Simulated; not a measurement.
wurtzite GaP, (0001) cell, strained to GaP +3.0% (GaP held in this type, which need not be the stable form; held in plane at the lattice of GaP strained by +3 %): strain +3.00 and +3.00 % in plane, -0.95 % along the normal after relaxing.

```yaml
crystal:
  lattice:
    - [3.99804, 0.00000, 0.00000]
    - [-1.99902, 3.46241, 0.00000]
    - [0.00000, 0.00000, 6.33497]
  atoms:
    - { symbol: Ga, position: [0.33333, 0.66667, 0.99859] }
    - { symbol: P, position: [0.33333, 0.66667, 0.37741] }
    - { symbol: Ga, position: [0.66667, 0.33333, 0.49859] }
    - { symbol: P, position: [0.66667, 0.33333, 0.87741] }
```

Levels used, each named beside its values: PBE (plane waves to 420 eV, PAW); HSE06 (plane waves to 420 eV, PAW); HSE06 with spin-orbit coupling (plane waves to 420 eV, PAW). Geometries and values that name no level are of the first. Values not marked SOC have no spin–orbit coupling; PBE gaps are too small against experiment. Its k-point mesh 6×6×3, Fermi–Dirac width 0.01 eV. HSE06 ran on meshes of its own (6×6×3); its edges and gaps are taken over the mesh and over extra points off it, mostly where PBE has its edges.

All levels ran on one geometry.

```csv
level,mesh,gap (eV),valence edge over the mean potential (eV),conduction edge (eV)
HSE06,6×6×3,1.51,2.59,4.10
HSE06+SOC,6×6×3,1.49,2.61,4.10
```
